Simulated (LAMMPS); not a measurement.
Simulation of Au (fcc), a cell 115 Å long along the (110) normal (4800 atoms) with 60 % of it melted and the whole then held at 940 K and zero normal pressure.

Method: classical MD, pair style meam, file library.meam (library.meam-Au); code LAMMPS.

- interface speed (growth positive) = 17.2 ± 0.4 m/s
- direction = the crystal grows
- cost = very roughly 28 core-minutes

Potential: file library.meam of the LAMMPS distribution; its header cites Baskes, Phys Rev B, 46, 2727-2742 (1992).

Caution: the potential MEAM library.meam-Au is a first-neighbour MEAM set with a 4 Å cutoff, used here without a parameter file and away from the static properties it was fitted to.

The ± values are statistical; the model's systematic error is not in them.

```tsv
t (ps)	crystalline share
0.000	0.405
2.000	0.411
4.000	0.421
6.000	0.431
8.000	0.431
10.00	0.444
12.00	0.449
14.00	0.450
16.00	0.456
18.00	0.461
20.00	0.460
22.00	0.468
24.00	0.475
26.00	0.485
28.00	0.492
30.00	0.500
32.00	0.501
34.00	0.506
36.00	0.504
38.00	0.514
40.00	0.518
42.00	0.523
44.00	0.534
46.00	0.541
48.00	0.549
50.00	0.558
52.00	0.563
54.00	0.575
56.00	0.580
58.00	0.589
60.00	0.594
62.00	0.594
64.00	0.597
66.00	0.600
68.00	0.606
70.00	0.618
72.00	0.625
74.00	0.628
76.00	0.630
78.00	0.640
80.00	0.640
```
